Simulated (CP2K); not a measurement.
CP2K run on bcc Tl with every second atom removed (1 atom left in the cell): self-consistent single point.

Method: LDA (Pade form), GPW, DZVP-MOLOPT-SR-GTH basis, GTH-PADE potentials (GTH_POTENTIALS) (CP2K).

The change in words: 2 x 1 x 1 supercell, one Tl atom taken out, nothing relaxed; KPOINTS/SCHEME: MONKHORST-PACK 6 6 6 → MONKHORST-PACK 3 6 6. Reference geometry:
```
CELL_PARAMETERS angstrom
      3.37094     0.00000     0.00000
     -1.12365     3.17816     0.00000
     -1.12365    -1.58908     2.75236
ATOMIC_POSITIONS crystal
  Tl 0.00000 0.00000 0.00000
```

Reference input (self-consistent single point, DFT LDA (Pade form), GPW, DZVP-MOLOPT-SR-GTH basis, GTH-PADE potentials (GTH_POTENTIALS)): CUTOFF = 500 Ry; REL_CUTOFF = 50 Ry; SMEAR/METHOD = GAUSSIAN; SIGMA = 0.1 eV; KPOINTS/SCHEME = MONKHORST-PACK 6 6 6; GAMMA_CENTERED = T; XC_FUNCTIONAL = PADE; Tl/BASIS_SET = DZVP-MOLOPT-SR-GTH-q13; Tl/POTENTIAL = GTH-PADE-q13; METHOD = GPW; EPS_DEFAULT = 1e-10; NGRIDS = 5. This run's input differs from it in these lines:

```diff
@@ -39,3 +39,3 @@
     &KPOINTS
-      SCHEME MONKHORST-PACK 6 6 6
+      SCHEME MONKHORST-PACK 3 6 6
       GAMMA_CENTERED T
@@ -63,3 +63,3 @@
     &CELL
-      A 3.37094300 0.00000000 0.00000000
+      A 6.74188700 0.00000000 0.00000000
       B -1.12364800 3.17815600 0.00000000
@@ -69,3 +69,3 @@
     &COORD
-      Tl       0.00000000     0.00000000     0.00000000
+      Tl       3.37094350     0.00000000     0.00000000
     &END COORD
```

Output, abridged:

```
 SCF WAVEFUNCTION OPTIMIZATION

  Step     Update method      Time    Convergence         Total energy    Change
     1 NoMix/Diag. 0.20E+00      -     0.31253767       -49.9643542874 -5.00E+01
     2 Broy./Diag. 0.20E+00      -     0.00853830       -50.1721188216 -2.08E-01
     3 Broy./Diag. 0.20E+00      -     0.02348886       -50.0258209223  1.46E-01
     4 Broy./Diag. 0.20E+00      -     0.00139790       -49.9583137095  6.75E-02
     5 Broy./Diag. 0.20E+00      -     0.00214665       -49.9710672607 -1.28E-02
     6 Broy./Diag. 0.20E+00      -     0.00022285       -49.9718443602 -7.77E-04
   [... 2 lines left out ...]
     9 Broy./Diag. 0.20E+00      -     0.00001999       -49.9703684319 -8.99E-05
    10 Broy./Diag. 0.20E+00      -     0.00000367       -49.9704112914 -4.29E-05
    11 Broy./Diag. 0.20E+00      -     0.00000283       -49.9704066324  4.66E-06
    12 Broy./Diag. 0.20E+00      -     0.00000006       -49.9704046002  2.03E-06
  *** SCF run converged in    12 steps ***

  Overlap energy of the core charge distribution:               0.00000000000001
  Self energy of the core charge distribution:                -86.68003601779165
  Core Hamiltonian energy:                                     25.23450158340884
  Hartree energy:                                              17.96509734167904
  Exchange-correlation energy:                                 -6.48947423740132
  Smearing free energy correction:                             -0.00049326998537
  Fermi energy:                                                 0.05967727431341

  Total energy:                                               -49.97040460016938
  Total energy (extrapolated to sigma->0):                    -49.97015796517670

   [... lines left out ...]

 STRESS| Analytical stress tensor [bar]
 STRESS|                        x                   y                   z
 STRESS|      x       -1.58046617694E+04   5.67086519718E+03   9.82219043537E+03
 STRESS|      y        5.67086519718E+03  -2.68842734739E+04   1.76648646618E+03
 STRESS|      z        9.82219043537E+03   1.76648646618E+03  -2.48444500025E+04
 STRESS| 1/3 Trace                                            -2.25111284153E+04
```

The run converged in 12 iterations. Against the reference run the free energy goes up by 669 meV/atom. With half of the sites empty, this is the cost of a half-empty lattice, not the formation energy of an isolated vacancy.

The starting cell comes from a database of computed structures (which also holds hypothetical and non-ambient phases and stackings), without a prior relaxation at this level. Its lattice was rescaled by up to half a per cent. Values carry the incompleteness of an atom-centred basis.
